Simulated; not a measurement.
# SiO₂ (Fd-3m, No. 227, 6 atoms in the cell; start mp-8352; a measured phase of this formula has another space group)

Calculation: PBEsol (PAW).

Run with plane-wave cutoff 500 eV, 10×10×10 k mesh, Fermi–Dirac smearing 0.05 eV, scalar-relativistic PAW data made under PBE.

Cell (relaxed at this level):

```
O2Si
1.0
    0.00000     3.71490     3.71490
    3.71490     0.00000     3.71490
    3.71490     3.71490     0.00000
Si O
2 4
Direct
  0.25000   0.25000   0.25000
  0.00000   0.00000   0.00000
  0.12500   0.12500   0.62500
  0.12500   0.62500   0.12500
  0.12500   0.12500   0.12500
  0.62500   0.12500   0.12500
```

```yaml
band_gap: 5.49 eV (on the SCF k mesh)
```

Note: the relaxation could not lower the start's symmetry, so the cell can be a saddle point above a distorted one.

A start named mp-… is a Materials Project structure, which need not be a measured phase.
